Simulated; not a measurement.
## Step by step: formation energy of VPbO3 (P4mm) from the elements

Consider the formation energy of VPbO3 (P4mm) from the elements. Reaction: Pb (fcc) + V (bcc) + 3/2 O2 (gas) → VPbO3 (P4mm). The sign is products less reactants. The value is per atom of the solid.

VPbO3 (P4mm), 5 atoms in the cell; metallic (partly filled levels) with PBE; spin state with PBE: net moment 1.0 μB a cell. Conventional cell: a = 3.785 Å, b = 3.785 Å, c = 4.793 Å, α = 90.00°, β = 90.00°, γ = 90.00°.

The program with PAW potentials; structures come from PBE+D3(BJ) relaxations, nuclei static, no net charge. The program runs with its default PAW set. Other levels take these structures. The lattices are those relaxed with PBE+D3(BJ), so at other levels the solids can be strained. The PAW files were made for PBE and serve at the other functionals too. Space groups of crystals are read within 0.01 Å. The runs are scalar-relativistic, without spin-orbit coupling. The d electrons get no Hubbard U. No search over spin orders was made beyond those shown. Where moments are parallel, another order may lie lower.

Total energies of the cells in eV, at zero smearing width. They compare only within one column; the weights balance every element.

```csv
cell,atoms,weight,PBEsol
VPbO3 (P4mm),5,+1,-16324.62083
Pb (fcc),1,−1,-11754.94391
V (bcc),1,−1,-2885.29036
O2 (gas),2,−3/2,-1116.56354
```

PBEsol: (-16324.62083) − (-11754.94391) − (-2885.29036) − 3/2 × (-1116.56354) = -9.541 eV; dividing by 5 atoms gives -1.91 eV/atom.

What follows from the PBEsol value: A formula unit of VPbO3 has 5 atoms, so it forms with -1.9082 × 5 = -9.541 eV, or -920.6 kJ/mol at 96.485 kJ/mol per eV.
